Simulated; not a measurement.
A 65-atom cell of B on the Si site + Fe interstitial in silicon, charge 0, off equilibrium (a step of a relaxation). Calculation: PBE, PAW (plane waves to 420 eV). 2×2×2 shifted k-points, spin-polarised from a moment of 3 μB. The relaxation began from host sites, with small random moves. Other starts of this defect can end lower.

```
65
Lattice="10.940 0.000 0.000 0.000 10.940 0.000 0.000 0.000 10.940" Properties=species:S:1:pos:R:3 pbc="T T T"
B      0.033     0.018     0.031
Si    -0.004     2.684     2.680
Si     1.249     1.246     1.236
Si     1.361     4.069     4.072
Si     2.683    -0.009     2.685
Si     2.686     2.685    -0.020
Si     4.071     1.355     4.073
Si     4.070     4.066     1.353
Si     0.015     0.009     5.457
Si    -0.003     2.684     8.235
Si     1.374     1.369     6.832
Si     1.360     4.101     9.564
Si     2.693    -0.006     8.230
Si     2.735     2.731     5.461
Si     4.100     1.361     9.562
Si     4.102     4.095     6.833
Si     0.002     5.470     0.005
Si    -0.004     8.229     2.686
Si     1.373     6.831     1.368
Si     1.366     9.558     4.093
Si     2.733     5.455     2.729
Si     2.687     8.233    -0.008
Si     4.100     6.821     4.100
Si     4.092     9.562     1.367
Si    -0.007     5.454     5.461
Si     0.013     8.229     8.211
Si     1.379     6.832     6.836
Si     1.270     9.731     9.723
Si     2.740     5.463     8.205
Si     2.740     8.200     5.463
Si     4.083     6.856     9.574
Si     4.085     9.569     6.856
Si     5.460     0.008     0.015
Si     5.456     2.730     2.734
Si     6.833     1.373     1.373
Si     6.826     4.097     4.102
Si     8.232     0.002     2.694
Si     8.239     2.686    -0.001
Si     9.569     1.368     4.096
Si     9.565     4.099     1.367
Si     5.462    -0.011     5.460
Si     5.471     2.734     8.207
Si     6.841     1.377     6.835
Si     6.861     4.078     9.576
Si     8.222     0.009     8.216
Si     8.209     2.737     5.464
Si     9.732     1.261     9.732
Si     9.574     4.081     6.861
Si     5.458     5.455    -0.011
Si     5.462     8.202     2.739
Si     6.831     6.827     1.383
Si     6.856     9.572     4.080
Si     8.204     5.462     2.743
Si     8.211     8.232     0.043
Si     9.579     6.853     4.083
Si     9.733     9.742     1.280
Si     5.466     5.462     5.471
Si     5.477     8.200     8.203
Si     6.832     6.829     6.831
Si     6.823     9.582     9.588
Si     8.202     5.474     8.205
Si     8.198     8.195     5.467
Si     9.567     6.841     9.584
Si     9.582     9.576     6.804
Fe    -1.266    -1.268    -1.240
```

Task: Which atoms (counted from 1) feel the largest forces, and how much energy is released by the end of this relaxation?

Result: 
| atom | Fx | Fy | Fz | size (eV/Å) |
|---|---|---|---|---|
| Si3 | -0.27 | -0.28 | -0.21 | 0.45 |
| B1 | -0.11 | -0.04 | -0.14 | 0.18 |
| Si64 | -0.06 | 0.01 | 0.16 | 0.17 |
| Si28 | -0.08 | 0.06 | 0.13 | 0.16 |
Relaxation lowers the energy by 0.032 eV.
